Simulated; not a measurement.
Surface energy of the (100) surface of rock-salt PbTe in its 1x1 cell (cut with top plane Pb + Te, bottom plane Pb + Te), outermost plane spacing 3.29 Å in the ideal cut, worked from total energies, which count from the potentials' own zero.

These are PBE (plane waves to 420 eV, PAW) values and carry that method's errors.

Set-up: 12 atoms, Pb6Te6, 16.4 Å thick at the start; mesh 6x6x1; 0.025 eV smearing; dipole correction on; all atoms relaxed; held to the start's symmetry, so lower structures may exist; no spin, no spin-orbit, no U.

```
quantity                                                value
--------------------------------------------  ---------------
slab, Pb6Te6                                  -113322.7129 eV
bulk cell, PbTe, on the slab's in-plane mesh   -18887.1863 eV
area of one face                                    21.590 Å²
```

What surface energy follows, as the mean over the slab's two faces?

the slab holds N = 6 bulk cells, so E(slab) − N·E(bulk) = 0.405 eV. Divided by 2A = 43.18 Å² this is 9.4 meV/Å², and with 1 eV/Å² = 16.02 J/m², γ = 0.15 J/m².
